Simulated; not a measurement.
InP in the zinc blende type, held in plane at the (001) lattices named and relaxed along the normal at PBE; compressive side. Left out are strains over 5 %, unequal in-plane strains and gaps under 0.1 eV.

Method: PBE (plane waves to 420 eV, PAW). Spin–orbit coupling is left out; PBE gaps are too small against experiment. Strains are against the mean lattice constant of the free cell, which relaxed slightly off cubic, so the row InP -2 % reads -1.970.

| in-plane lattice of | in-plane strain (%) | PBE gap (eV) |
|---|---|---|
| GaAs -1 % | -4.510 | 0.49 |
| AlAs | -3.850 | 0.49 |
| GaAs | -3.550 | 0.49 |
| Ge | -3.230 | 0.49 |
| InP -2 % | -1.970 | 0.48 |
| GaAs +2 % | -1.620 | 0.47 |

Over these compressive strains the PBE gap changes by only about 0.02 eV. Rounded to 0.01 eV, the values can't show whether the change is linear.
